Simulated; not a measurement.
Consider Ca$_{2}$FeH$_{6}$ (space group Fm-3m, No. 225; a = 6.929 Å; non-magnetic; a cell from a computed database, its experimental status unchecked). Axes: x, y, z lie along the cube axes.

The values are results of PBEsol, spin-orbit coupling left out, not measurements.

Before the change:

| Item | Result |
|---|---|
| Pressure | -0.01 GPa |
| Electron mass | 0.84 mₑ along k, 1.0 mₑ across (at X) |
| Band gap | 1.36 eV |

The change: the cell is compressed by 0.45 % along x with no lateral relaxation; the atoms relax in the strained cell.

Task: How does this affect the pressure?

Result: The pressure (mean of the normal stresses, compression positive) rises by 0.27 GPa to 0.26 GPa.

Task: Estimate the effect on the energy relative to the base.

Result: The energy hardly moves.

Task: How does this affect the electron mass?

Result: The electron mass becomes 0.88 mₑ along k, 1.0 mₑ across (at X) (base: 0.84 mₑ along k, 1.0 mₑ across (at X)).

Task: What happens to the band gap?

Result: The band gap is still 1.36 eV.

Masses are band curvatures over ±0.01 Å⁻¹ around the edge. Along k means along the line from Γ to the band edge. No phonon test of stability was made. Seeded moments were not kept for the base. All final runs are without spin polarisation.
